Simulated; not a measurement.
Hypothetical Cmcm C under a change: pressure 0.7 GPa

The reference is C (space group Cmcm, No. 63; a = 2.502 Å, b = 7.022 Å, c = 8.323 Å; a hypothetical phase, not in the database extracts checked).

The change: cell and atoms relaxed at a pressure of 0.7 GPa.

All numbers come from PBEsol, PAW, 420 eV (without spin-orbit coupling). Γ-centred 11×11×4 mesh, Fermi–Dirac width 0.05 eV.

```tsv
quantity	base	changed	shift
volume per atom	6.09 Å³	6.08 Å³	-0.01 Å³
density	3.27 g/cm³	3.28 g/cm³	+0.01 g/cm³
enthalpy H = E + PV relative to the base's energy	–	+0.03 eV/atom	–
band gap	2.80 eV	2.80 eV	0.00 eV
gap character	indirect, Y → Γ	indirect, Y → Γ	–
smallest direct gap	3.51 eV	3.51 eV	0.00 eV
width of the top valence band	3.69 eV	3.70 eV	+0.01 eV
```

Final structure:

```yaml
crystal:
  lattice:
    - [1.25024, -3.50916, 0.00000]
    - [1.25024, 3.50916, 0.00000]
    - [0.00000, 0.00000, 8.31726]
  atoms:
    - { symbol: C, position: [0.75880, 0.24120, 0.44517] }
    - { symbol: C, position: [0.24120, 0.75880, 0.55483] }
    - { symbol: C, position: [0.24120, 0.75880, 0.94517] }
    - { symbol: C, position: [0.75880, 0.24120, 0.05483] }
    - { symbol: C, position: [0.43076, 0.56924, 0.65751] }
    - { symbol: C, position: [0.56924, 0.43076, 0.34249] }
    - { symbol: C, position: [0.56924, 0.43076, 0.15751] }
    - { symbol: C, position: [0.43076, 0.56924, 0.84249] }
    - { symbol: C, position: [0.97048, 0.02952, 0.40962] }
    - { symbol: C, position: [0.02952, 0.97048, 0.59038] }
    - { symbol: C, position: [0.02952, 0.97048, 0.90962] }
    - { symbol: C, position: [0.97048, 0.02952, 0.09038] }
```

Load acts through the strain it causes; cell and atoms are relaxed under it. Whether these cells are dynamically stable was not tested.
